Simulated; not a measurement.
A periodic model of liquid or glassy (it is in mid-quench) Si$_{34}$N$_{36}$: The frame is taken from the quench, at a set temperature of 1485 K (mean kinetic temperature of the ramp that ends there 1643 K), run with the CHGNet potential and a short-range wall. N atoms were pushed apart under 1.9 Å during the dynamics, to hinder bonds among them. The volume is set by the preparation, not predicted. It is a model cell: composition and starting density were chosen by hand, and all elements were melted together. Formal charges leave 28 electrons over. Levels lie close to the Fermi energy in this frame, and no moments were tried. The stretch lasted under a few ps.

```
N18Si17
1.0
    9.31062     0.00000     0.00000
    0.00000     9.31062     0.00000
    0.00000     0.00000     9.31062
Si N
34 36
Direct
  0.92536   0.33814   0.73924
  0.66441   0.70298   0.91339
  0.32642   0.58447   0.51100
  0.23028   0.18426   0.75726
  0.49911   0.16092   0.92063
  0.42059   0.92423   0.81731
  0.21344   0.88118   0.03494
  0.82346   0.35491   0.03607
  0.86817   0.64050   0.12245
  0.06388   0.55892   0.61242
  0.95921   0.79969   0.83469
  0.70922   0.30658   0.46043
  0.14175   0.43488   0.05622
  0.70048   0.53130   0.25184
  0.60408   0.42519   0.75460
  0.31574   0.37866   0.77847
  0.44995   0.91522   0.49343
  0.24774   0.61827   0.82963
  0.57659   0.24738   0.24514
  0.44024   0.72659   0.14558
  0.05970   0.28688   0.40194
  0.32363   0.08592   0.19537
  0.06867   0.17302   0.16853
  0.00722   0.92807   0.30350
  0.35101   0.49010   0.25500
  0.65055   0.64186   0.52951
  0.69145   0.96230   0.14313
  0.26164   0.06553   0.51936
  0.74437   0.01441   0.44798
  0.06250   0.56354   0.32310
  0.91240   0.07469   0.61003
  0.93611   0.05810   0.91305
  0.43660   0.34295   0.49488
  0.66191   0.98063   0.73948
  0.08236   0.01464   0.47484
  0.00197   0.14619   0.76203
  0.79120   0.40034   0.82100
  0.05929   0.91440   0.92004
  0.68694   0.36263   0.15591
  0.39912   0.30790   0.28621
  0.38344   0.01857   0.37680
  0.05872   0.65918   0.76027
  0.89484   0.18030   0.06074
  0.20308   0.26484   0.08215
  0.14428   0.00628   0.15937
  0.29461   0.52407   0.68273
  0.32788   0.76590   0.91804
  0.94984   0.71418   0.29140
  0.66045   0.15953   0.35990
  0.48097   0.71492   0.49249
  0.52995   0.57556   0.18488
  0.84789   0.77016   0.99456
  0.57925   0.30524   0.59897
  0.94447   0.48742   0.06419
  0.36636   0.94708   0.63996
  0.17925   0.56152   0.19297
  0.63263   0.95362   0.56161
  0.65484   0.14902   0.81336
  0.48116   0.35879   0.85581
  0.58613   0.87235   0.85218
  0.74592   0.50708   0.44240
  0.15356   0.62886   0.45658
  0.20936   0.25730   0.55296
  0.64194   0.61903   0.71430
  0.78874   0.92940   0.29641
  0.22966   0.46998   0.91738
  0.88412   0.24767   0.51047
  0.86227   0.92560   0.74127
  0.32310   0.07553   0.87888
  0.50508   0.10100   0.12016
```

These are PBE, scalar-relativistic without spin-orbit coupling (plane waves to 420 eV, PAW) values and carry that method's errors. Sampling: the zone centre alone; Fermi-Dirac width 0.1 eV; no spin polarisation. One k-point is coarse where levels lie close to the Fermi energy, as here: forces can move by some tenths of an eV/Å on a denser mesh.

Problem. What static pressure (without the ions' kinetic part) does the frame have on this sampling and cutoff?

Solution. 8.61 GPa

Problem. Give the forces on the atoms.

Solution. 
```csv
atom,Fx,Fy,Fz
Si1,4.52,-0.42,-4.07
Si2,-0.96,-0.25,-0.59
Si3,3.53,0.09,-3.59
Si4,-4.22,-4.54,-1.68
Si5,1.10,2.26,0.36
Si6,-5.03,-2.98,-0.26
Si7,0.48,0.02,-1.37
Si8,-0.40,-1.35,-2.27
Si9,0.67,3.02,1.97
Si10,-1.01,-1.50,-0.57
Si11,-1.27,-2.88,-0.02
Si12,2.07,1.70,2.59
Si13,-2.82,0.21,3.53
Si14,-1.51,-0.67,-0.24
Si15,5.44,1.22,-1.55
Si16,1.75,1.29,3.77
Si17,7.72,-7.38,1.22
Si18,-2.65,5.57,0.74
Si19,-3.72,0.38,-5.68
Si20,1.37,3.28,-1.05
Si21,-1.48,0.65,1.45
Si22,2.59,0.00,0.01
Si23,-3.00,2.19,-0.26
Si24,-1.64,-1.54,1.89
Si25,1.37,1.04,1.17
Si26,-0.58,1.33,1.65
Si27,-0.44,-1.38,-1.37
Si28,-3.39,0.74,0.96
Si29,1.80,0.82,-1.80
Si30,-3.66,-0.39,0.67
Si31,2.70,-1.97,-3.26
Si32,-1.25,-0.44,0.38
Si33,-2.73,1.16,-1.33
Si34,4.80,1.77,-0.77
N35,-1.22,-0.84,-0.03
N36,1.44,3.30,0.12
N37,-3.74,0.07,3.71
N38,3.78,1.90,2.65
N39,0.86,0.51,0.05
N40,1.30,-0.63,1.55
N41,-3.61,2.88,-2.97
N42,0.82,2.63,2.05
N43,2.32,-1.00,-1.35
N44,-1.17,-1.51,0.81
N45,0.07,-1.14,2.93
N46,-0.21,3.14,-2.69
N47,-0.38,0.62,-1.89
N48,1.07,0.25,-2.29
N49,1.82,-1.23,3.21
N50,-2.13,0.61,-0.78
N51,-3.63,-1.16,1.79
N52,-1.55,-1.16,-2.81
N53,2.14,0.78,-0.51
N54,2.70,-2.09,-0.39
N55,-2.73,0.53,1.43
N56,4.85,-2.45,-3.72
N57,-4.47,-2.07,0.43
N58,-1.14,-2.05,1.02
N59,-2.14,-1.92,2.98
N60,-0.57,-1.80,1.37
N61,-1.71,-0.95,-2.67
N62,1.81,1.10,5.72
N63,0.66,-1.15,-1.91
N64,-0.23,-2.03,1.32
N65,1.59,-0.38,-0.55
N66,1.19,1.00,-1.21
N67,1.71,1.95,1.84
N68,-2.18,1.32,0.38
N69,2.37,-0.35,1.39
N70,0.19,2.29,-1.56
```
(forces in eV/Å)
